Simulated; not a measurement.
Start from YN in the rock salt structure (space group Fm-3m, No. 225; a = 4.9058 Å). Axes: x, y, z lie along the cube axes.

Calculations: PBE, PAW, 420 eV (no spin-orbit coupling).

Now apply this change: the cell is compressed by 1.00 % along z with no lateral relaxation, atoms relaxed at fixed cell.

### Question
Predict the stress tensor and what it implies for the stiffness.

### Answer
Stress of the strained cell less that of the base (GPa, compression positive):
```
   0.84    0.00    0.00
   0.00    0.84    0.00
   0.00    0.00    3.34
```

Then −Δσ_ii/ε with ε = -0.0100 gives relaxed-ion elastic constants: C33 ≈ 334 GPa, C13 ≈ 84 GPa and C23 ≈ 84 GPa.

Whether these cells are dynamically stable was not tested.
